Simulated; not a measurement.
# Point defect C on the N site + 1 H in zinc-blende BN

Calculation: PBE, PAW (plane waves to 420 eV). A 2×2×2 supercell of 64 sites was used; the energies come from a 2×2×2 shifted sampling of its zone. Sites at the start: the N site; H antibonding at the neighbour. Energies of charged states are corrected for periodic images (point charge plus alignment at distant sites). Dielectric constants: PBE linear response of the host. Host gap at this level: 4.46 eV. A cell of this size leaves errors of a few tenths of an eV. The semilocal functional narrows the gap, so deep levels can fall outside it. Spin–orbit coupling is left out. Each state is the lowest found from its start.

```tsv
charge	moment (μB)	largest move off a lattice site (Å)	image correction with alignment (eV)
+1*	fractional	0.39	–
0	not spin-polarised	0.42	–
```

* At this level the carrier isn't localised at the defect: at charge +1 holes occupy the valence band. Such a state is shallow or no state of the defect, and this cell gives it no level.

Starting moments that weren't kept: charge +1 began with 1 μB and ended with 0.5.

Not the lowest form: the same atoms on another site or from another start ended lower, by about 0.7 eV at charge 0.

Flagged in the runs: a doubtful potential alignment.
